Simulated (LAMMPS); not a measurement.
MD from the crystal across the composition of HfO2 (fluorite) with a share x of Hf sites Ca and one O vacancy per Ca to balance the charge; all at 1000 K and zero pressure. Enthalpies count from separated ions, and values per atom also shift because the number of O atoms falls with x.

Computed with classical MD, Buckingham potential of Lewis and Catlow, J. Phys. C 18, 1149 (1985), first set, used with rigid ions (no shells), PPPM sums, short-range terms cut at 10 Å, modified for these runs by an r^-4 repulsive force inside the short-range force's maximum, run in LAMMPS.

| x | volume | state | enthalpy | T (K) |
|---|---|---|---|---|
| 0.08 | 11.7267 ± 0.0008 Å³/atom | crystal by its cations, which keep their fcc lattice; slow or partial motion within 100 ps, O diffusion undecided | -35.6476 ± 0.0008 eV/atom | 1000 |
| 0.16 | 12.207 ± 0.001 Å³/atom | crystal by its cations, which keep their fcc lattice; slow or partial motion within 100 ps, O diffusion undecided | -34.559 ± 0.001 eV/atom | 1000 |
| 0.3 | 13.172 ± 0.003 Å³/atom | crystal with O moved off the starting sites; no diffusion seen in 100 ps | -32.451 ± 0.001 eV/atom | 1000 |

Caution: the potential ionic pair potential lewis1985a is fitted to static crystal properties with a polarisable anion, which is rigid here.

Caution: the random arrangement on this lattice is imposed, and need not be a phase that exists in equilibrium.

Caution (row 0.3): enthalpy drifts during the constant-pressure average: a transition or slow ageing; fluctuation values are void.

Caution (row 0.3): a run this short can hold a crystal over, or a liquid under, the potential's own melting point, which these runs don't give.

States go by the mean squared displacement: a species diffuses where it passes 1.5 Å², still rises and gives D over 1e-6 cm²/s; a crystal has left its structure where atoms lie 0.35 Å off their sites on average or a cubic box changes its shape by 3 %, or the axial ratios of another lie 8 % off the starting cell's, which the potential's own relaxation can also do.

Uncertainties are statistical and leave out the potential's own error.
